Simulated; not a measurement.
Start of a relaxation of ZrB2(0001), Zr-ended-slab on MoTe2 (a run towards one local minimum of the spacing) (MoTe2 trigonal-prismatic (1H); the planes next to the gap being Te below and Zr above; layers strained to one cell):

```yaml
crystal:
  lattice:
    - [6.06843, 0.00000, 0.00000]
    - [-3.03422, 5.25542, 0.00000]
    - [0.00000, 0.00000, 31.28700]
  atoms:
    - { symbol: Te, position: [0.33333, 0.00000, 0.28766] }
    - { symbol: Te, position: [0.66667, 0.66667, 0.28766] }
    - { symbol: Te, position: [0.00000, 0.33333, 0.28766] }
    - { symbol: Mo, position: [0.33333, 0.33333, 0.34551] }
    - { symbol: Mo, position: [0.66667, 0.00000, 0.34551] }
    - { symbol: Mo, position: [0.00000, 0.66667, 0.34551] }
    - { symbol: Te, position: [0.33333, 0.00000, 0.40336] }
    - { symbol: Te, position: [0.66667, 0.66667, 0.40336] }
    - { symbol: Te, position: [0.00000, 0.33333, 0.40336] }
    - { symbol: Zr, position: [0.00000, 0.00000, 0.48734] }
    - { symbol: Zr, position: [0.00000, 0.50000, 0.48734] }
    - { symbol: Zr, position: [0.50000, 0.00000, 0.48734] }
    - { symbol: Zr, position: [0.50000, 0.50000, 0.48734] }
    - { symbol: Zr, position: [0.00000, 0.00000, 0.59984] }
    - { symbol: Zr, position: [0.00000, 0.50000, 0.59984] }
    - { symbol: Zr, position: [0.50000, 0.00000, 0.59984] }
    - { symbol: Zr, position: [0.50000, 0.50000, 0.59984] }
    - { symbol: Zr, position: [0.00000, 0.00000, 0.71235] }
    - { symbol: Zr, position: [0.00000, 0.50000, 0.71235] }
    - { symbol: Zr, position: [0.50000, 0.00000, 0.71235] }
    - { symbol: Zr, position: [0.50000, 0.50000, 0.71235] }
    - { symbol: B, position: [0.83333, 0.66667, 0.54359] }
    - { symbol: B, position: [0.83333, 0.16667, 0.54359] }
    - { symbol: B, position: [0.33333, 0.66667, 0.54359] }
    - { symbol: B, position: [0.33333, 0.16667, 0.54359] }
    - { symbol: B, position: [0.66667, 0.83333, 0.54359] }
    - { symbol: B, position: [0.66667, 0.33333, 0.54359] }
    - { symbol: B, position: [0.16667, 0.83333, 0.54359] }
    - { symbol: B, position: [0.16667, 0.33333, 0.54359] }
    - { symbol: B, position: [0.83333, 0.66667, 0.65610] }
    - { symbol: B, position: [0.83333, 0.16667, 0.65610] }
    - { symbol: B, position: [0.33333, 0.66667, 0.65610] }
    - { symbol: B, position: [0.33333, 0.16667, 0.65610] }
    - { symbol: B, position: [0.66667, 0.83333, 0.65610] }
    - { symbol: B, position: [0.66667, 0.33333, 0.65610] }
    - { symbol: B, position: [0.16667, 0.83333, 0.65610] }
    - { symbol: B, position: [0.16667, 0.33333, 0.65610] }
```

All values below come from PBE+D3(BJ) (plane waves to 420 eV, PAW). Spin–orbit coupling is left out; the runs are not spin-polarised. Its k-point mesh 6×6×1, Fermi–Dirac width 0.05 eV. A dipole correction is on.

Held fixed: the whole cell; x and y of atoms 18, 19, 20, 21, 30, 31, 32, 33 are held; free forces relaxed under 0.02 eV/Å.

What does it relax into, and how much energy is released?

The energy falls by 0.191 eV, and the end has space group P31m within tolerance, as the start had; the largest move of an atom within the cell is 0.100 Å (Mo5).

```yaml
crystal:
  lattice:
    - [6.06843, 0.00000, 0.00000]
    - [-3.03422, 5.25542, 0.00000]
    - [0.00000, 0.00000, 31.28700]
  atoms:
    - { symbol: Te, position: [0.33148, 0.00000, 0.28462] }
    - { symbol: Te, position: [0.66852, 0.66852, 0.28462] }
    - { symbol: Te, position: [0.00000, 0.33148, 0.28462] }
    - { symbol: Mo, position: [0.33637, 0.33637, 0.34237] }
    - { symbol: Mo, position: [0.66363, 0.00000, 0.34237] }
    - { symbol: Mo, position: [0.00000, 0.66363, 0.34237] }
    - { symbol: Te, position: [0.32793, 0.00000, 0.40222] }
    - { symbol: Te, position: [0.67207, 0.67207, 0.40222] }
    - { symbol: Te, position: [0.00000, 0.32793, 0.40222] }
    - { symbol: Zr, position: [0.00000, 0.00000, 0.48597] }
    - { symbol: Zr, position: [0.00000, 0.49945, 0.48774] }
    - { symbol: Zr, position: [0.49945, 0.00000, 0.48774] }
    - { symbol: Zr, position: [0.50055, 0.50055, 0.48774] }
    - { symbol: Zr, position: [0.00000, 0.00000, 0.60089] }
    - { symbol: Zr, position: [0.00000, 0.49964, 0.60080] }
    - { symbol: Zr, position: [0.49964, 0.00000, 0.60080] }
    - { symbol: Zr, position: [0.50036, 0.50036, 0.60080] }
    - { symbol: Zr, position: [0.00000, 0.00000, 0.71350] }
    - { symbol: Zr, position: [0.00000, 0.50000, 0.71345] }
    - { symbol: Zr, position: [0.50000, 0.00000, 0.71345] }
    - { symbol: Zr, position: [0.50000, 0.50000, 0.71345] }
    - { symbol: B, position: [0.83343, 0.66738, 0.54322] }
    - { symbol: B, position: [0.83395, 0.16657, 0.54322] }
    - { symbol: B, position: [0.33333, 0.66667, 0.54326] }
    - { symbol: B, position: [0.33262, 0.16605, 0.54322] }
    - { symbol: B, position: [0.66738, 0.83343, 0.54322] }
    - { symbol: B, position: [0.66667, 0.33333, 0.54326] }
    - { symbol: B, position: [0.16657, 0.83395, 0.54322] }
    - { symbol: B, position: [0.16605, 0.33262, 0.54322] }
    - { symbol: B, position: [0.83333, 0.66667, 0.65817] }
    - { symbol: B, position: [0.83333, 0.16667, 0.65817] }
    - { symbol: B, position: [0.33333, 0.66667, 0.65820] }
    - { symbol: B, position: [0.33333, 0.16667, 0.65817] }
    - { symbol: B, position: [0.66665, 0.83327, 0.65817] }
    - { symbol: B, position: [0.66667, 0.33333, 0.65820] }
    - { symbol: B, position: [0.16673, 0.83339, 0.65817] }
    - { symbol: B, position: [0.16661, 0.33335, 0.65817] }
```
